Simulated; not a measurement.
The parent structure is HfO2 (space group P4_2/nmc, No. 137; a = 3.567 Å, c = 5.166 Å). Axes: x, y, z lie along a, b, c of the conventional cell.

Modification: uniaxial stress, 8 GPa tension along z; all other stress components relax to zero.

Levels (PAW): PBEsol (420 eV, without spin-orbit coupling); r2SCAN (500 eV, spin-orbit coupling left out); HSE06 (420 eV, no SOC).

At the geometry relaxed with PBEsol, these levels gave the following band gaps, in shuffled order: (a) 4.61 eV, (b) 5.28 eV, (c) 6.38 eV.

Match each gap to its level.

(a) PBEsol; (b) r2SCAN; (c) HSE06.

Single points use the geometry relaxed with PBEsol. HSE06 gaps are upper bounds (no full band path). Spin-orbit coupling, missing from the scalar runs, can matter with Hf. Load acts through the strain it causes; cell and atoms are relaxed under it. Beyond what the load breaks, stability against distortions was not tested. This is not the structure that HfO2 has at room temperature and ambient pressure.
